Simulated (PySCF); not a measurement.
PySCF 2.14.0, DF-MP2 (frozen core)/def2-svp, df: Al(H)(NMe2)(NiPr2) (CC(C)[N]([AlH][N](C)C)C(C)C), 32 atoms. The geometry is a generated start, not checked to be a minimum at this level.

```
Quantity                                  Result
-------------------------------  ---------------
task                                      df-mp2
basis                                   def2-svp
two-electron scheme              density fitting
frozen core                                 true
mf.init_guess                    minao (default)
mf.DIIS                          CDIIS (default)
mf.diis_space                        8 (default)
mf.conv_tol                      1e-09 (default)
basis functions (reference run)              263
```

On 4 threads, 1 BLAS thread. Build: conda-forge: OpenMP (GNU), OpenBLAS with its own threads, libcint, Libxc. One run each, on a shared machine, so no times are given.

Values of mol.max_memory tried: 8000 MB, 4000 MB, 2000 MB, 1000 MB, 500 MB, 300 MB, 200 MB.

Question: What happens as the memory setting falls?

Answer: It runs down to 200 MB, the lowest tried, with the same result. At 8000 MB: fitted integrals in memory. From 500 MB down: fitted integrals in a file.

| mol.max_memory | path | peak memory |
|---|---|---|
| 8000 MB | fitted integrals in memory | 0.80 GiB |
| 4000 MB | fitted integrals in memory | 0.80 GiB |
| 2000 MB | fitted integrals in memory | 0.80 GiB |
| 1000 MB | fitted integrals in memory | 0.63 GiB |
| 500 MB | fitted integrals in a file | 0.36 GiB |
| 300 MB | fitted integrals in a file | 0.25 GiB |
| 200 MB | fitted integrals in a file | 0.19 GiB |

Peak memory is the kernel's count for the largest process, libraries included and scratch files not.
